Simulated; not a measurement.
Input and output of a dielectric-response calculation for GeTe (R3m, 2 atoms in the cell).

Level of theory: PBE, PAW files (plane waves).

```
GeTe
1.0
    2.10078     1.21288     3.69006
   -2.10078     1.21288     3.69006
    0.00000    -2.42577     3.69006
Ge Te
1 1
Cartesian
  0.00000   0.00000  10.98418
  0.00000   0.00000   5.85366
```

Reference input (self-consistent single point, DFT, PBE, plane waves, PAW files): basis.ecutwfc = 420 eV; kpoints.mp_grid.grid = 7 7 7; hamiltonian.xc = pbe; hamiltonian.pseudopotentials = {kind: paw} (the program's default PAW files); scf.occupations.method = fixed. This run's input differs from it in these lines:

Input:
```diff
@@ -9,3 +9,3 @@
 basis:
-  ecutwfc: 420.0
+  ecutwfc: 250.0
 kpoints:
@@ -21,6 +21,3 @@
     method: fixed
-output:
-  forces: true
-  eigenvalues: true
-  stress: true
+dielectric: {}
```

The program printed (abridged):

```
SCF iter   1: F=—  HF=-11274.075403 eV  |F-HF|=—  |Δ(HF+E_count)|=         —  Δρ=1.56e-2  dr2=1.06e-1  ethr=3.10e-3  ⟨swp⟩=4.9  Hψ=7593  notcnv=0  defer=191
all-band conjugate gradients solve this SCF's bands
preconditioner: auto → none
SCF iter   2: F=—  HF=-11274.001732 eV  |F-HF|=—  |Δ(HF+E_count)|=   7.37e-2  Δρ=7.87e-3  dr2=2.45e-2  ethr=3.53e-4  ⟨swp⟩=2.0  Hψ=4404  notcnv=0  defer=196
   [... lines left out ...]
SCF iter   6: F=—  HF=-11274.003035 eV  |F-HF|=—  |Δ(HF+E_count)|=   3.90e-6  Δρ=3.09e-5  dr2=6.12e-7  ethr=4.24e-8  ⟨swp⟩=2.3  Hψ=2638  notcnv=0  defer=153
SCF iter   7: F=—  HF=-11274.003038 eV  |F-HF|=—  |Δ(HF+E_count)|=   2.30e-6  Δρ=6.69e-6  dr2=1.69e-8  ethr=2.04e-9  ⟨swp⟩=2.9  Hψ=3169  notcnv=0  defer=153
SCF iter   8: F=—  HF=-11274.003038 eV  |F-HF|=—  |Δ(HF+E_count)|=   2.43e-8  Δρ=1.09e-6  dr2=6.49e-10  ethr=5.62e-11  ⟨swp⟩=3.0  Hψ=2923  notcnv=0  defer=153
SCF iter   9: F=-11274.003038 eV  HF=-11274.003038 eV  |F-HF|=7.28e-12  |Δ(HF+E_count)|=  8.37e-10  Δρ=1.49e-7  dr2=1.09e-11  ethr=1.00e-12  ⟨swp⟩=6.9  Hψ=7816  notcnv=0
SCF 1 converged in 9 iterations: F = -11274.003038 eV  dr2 = 1.09e-11
DFPT response loops at Γ: preconditioner auto → none (the input reference at scf.mixing.eps_inf says where Resta's filter doesn't serve); β = 0.50 …
── the response to a field inside a basis, on 18×18×18 k-points: an SCF that follows is theirs, and a resumed run solves both again ──
── the response to a field inside a basis, on 16×16×16 k-points: an SCF that follows is theirs, and a resumed run solves both again ──
Crystal: 2 atoms, lattice volume = 56.414 Å³
Bands: 16, of which v1, the nominal top of the filled ones, is band 15 counted from 1 (14 counted from 0)
k-points: 408 of 4096 (time reversal used)
Initial density: handed on by an earlier stage of this run
   [... lines left out ...]
WARN: field response: inside a basis, on 16×16×16 points, memory doesn't hold the 18×18×18 that were asked …
Free energy (F): -11274.003038 eV
Fermi energy:    8.553356 eV
   [... lines left out ...]
         0.00000    0.00000    2.41429
    site 1:
        -4.80473    0.00000    0.00000
         0.00000   -4.80473   -0.00000
         0.00000   -0.00000   -2.41429
  Z* charge neutrality: 1.579e-2 e pre-enforcement
  solved inside a basis spanned on kpoints, on 16×16×16 k-points, which do not settle them: ε∞ is read to err by 1.2e0, Z* by 1.7e-1 e (field_mesh …
```

The first SCF converged in 9 iterations; the run's two SCFs took 16 in all.

Summary of the result:
| Property | Value |
|---|---|
| Free energy E − TS (on the zero of these files) | -11274.0030 eV |
| Top of the valence band (on the code's own zero) | 8.55 eV |
| Gap on the k-point mesh | 0.73 eV |
| ε∞ with the response solved on 16×16×16 k-points, not converged: may err by about 1.2 (xx, yy, zz) | 37.1, 37.1, 28.7 |
| Born charges on the same 16×16×16 k-points, may err by about 0.17 e (mean of the diagonal, e) | Ge 4.01, Te -4.01 |

The starting cell comes from a database of computed structures (which also holds hypothetical and non-ambient phases and stackings), without a prior relaxation at this level. Its lattice was rescaled by up to half a per cent. Spin-orbit coupling is off. The cutoff lies below the one recommended for these files.

Cost on one core of a shared machine: roughly 4 min.
